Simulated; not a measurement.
Consider RuSi (space group P2_13, No. 198; a = 4.736 Å).

Structures relaxed with PBE, no spin-orbit coupling.

Base:

Simulated powder pattern, Mo Kα, λ = 0.71073 Å (kinematic, ideal powder, no thermal factors, no anomalous dispersion; the 8 strongest lines at most, above 2 %, up to 2θ = 40°):

```tsv
2θ (°)	I/Imax (%)	hkl
12.18	40	(110)
14.94	20	(111)
19.32	100	(210)
21.18	48	(211)
28.82	15	(311)
30.13	9.4	(222)
31.39	14	(302)
32.61	27	(312)
```

Perturbation: full substitution Ru → Os, then cell and atoms are relaxed.

After the change:

Simulated powder pattern, Mo Kα, λ = 0.71073 Å (kinematic, ideal powder, no thermal factors, no anomalous dispersion; the 8 strongest lines at most, above 2 %, up to 2θ = 40°):

```
2θ (°)  d (Å)  I/Imax (%)    hkl
------  -----  ----------  -----
12.05   3.386          54  (110)
14.77   2.765          25  (111)
19.10   2.142         100  (210)
20.94   1.955          45  (211)
28.49   1.444          17  (311)
31.04   1.328          20  (302)
32.24   1.280          26  (312)
39.76   1.045          23  (421)
```

The indices refer to each structure's own conventional cell; one index is shown for lines that coincide.

Stability against distortions was not tested.
